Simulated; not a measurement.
Starting structure for SiH3 on the 1x1 (10-10) surface of wurtzite ZnO (cut with top plane O + Zn), one in a 2x1 cell, started at the site 'bridge Zn-Zn (span 3.3 Å)'.

Host crystal: wurtzite ZnO, with a band gap (PBE, scalar-relativistic without spin-orbit coupling).

```
CELL_PARAMETERS angstrom
      6.55898     0.00000     0.00000
      0.00000     5.29379     0.00000
      0.00000     0.00000    28.50000
ATOMIC_POSITIONS crystal
  O  0.25000 0.37743 0.33452
  O  0.75000 0.37743 0.33452
  Zn 0.25000 0.03125 0.34633
  Zn 0.75000 0.03125 0.34633
  O  0.00000 0.87215 0.36753
  O  0.50000 0.87215 0.36753
  Zn 0.00000 0.49479 0.36289
  Zn 0.50000 0.49479 0.36289
  O  0.00000 0.37176 0.43285
  O  0.50000 0.37176 0.43285
  Zn 0.00000 0.99599 0.43628
  Zn 0.50000 0.99599 0.43628
  O  0.25000 0.87015 0.46746
  O  0.75000 0.87015 0.46746
  Zn 0.25000 0.49048 0.46515
  Zn 0.75000 0.49048 0.46515
  O  0.25000 0.37015 0.53254
  O  0.75000 0.37015 0.53254
  Zn 0.25000 0.99048 0.53485
  Zn 0.75000 0.99048 0.53485
  O  0.00000 0.87176 0.56715
  O  0.50000 0.87176 0.56715
  Zn 0.00000 0.49599 0.56372
  Zn 0.50000 0.49599 0.56372
  O  0.00000 0.37215 0.63247
  O  0.50000 0.37215 0.63247
  Zn 0.00000 0.99479 0.63711
  Zn 0.50000 0.99479 0.63711
  O  0.25000 0.87743 0.66548
  O  0.75000 0.87743 0.66548
  Zn 0.25000 0.53125 0.65367
  Zn 0.75000 0.53125 0.65367
  Si 0.00000 0.53125 0.71390
  H  0.21345 0.53125 0.73145
  H  0.89328 0.76028 0.73145
  H  0.89328 0.30222 0.73145
```

These are PBE (plane waves to 420 eV, PAW) values and carry that method's errors.

Model: 36-atom slab, 9.4 Å thick at the start under the adsorbate (thin: gaps and levels are the slab's own), 3x4x1 mesh, Fermi-Dirac 0.01 eV, dipole correction, 16 atoms held, the rest relaxed; no symmetry held; spin-polarised, no spin-orbit, no U, no dispersion correction. Held atoms (counted from 1): 1, 2, 3, 4, 5, 6, 7, 8, 9, 10, 11, 12, 13, 14, 15, 16.

Q: Which atoms move most when this structure relaxes, how far, and what energy is gained?

A: the energy falls by 2.92 eV. The run ends with a moment of 0.0 μB a cell. At the end it is bonded to O. In PBE this state lies 0.05 eV over the lowest of the starts that converged ('top Zn #2'). Moves over a fifth of the largest (Å, atoms counted from 1):

```tsv
atom	Δx	Δy	Δz
H34	-1.82	2.93	0.40
H35	-2.16	1.72	0.40
Si33	-1.64	2.17	0.51
H36	-0.94	2.06	0.72
```

Path of the relaxation:

```tsv
step	E − E_final (eV)
1	2.923
7	1.659
12	1.572
18	1.535
23	1.508
29	1.049
35	0.052
41	0.000
```
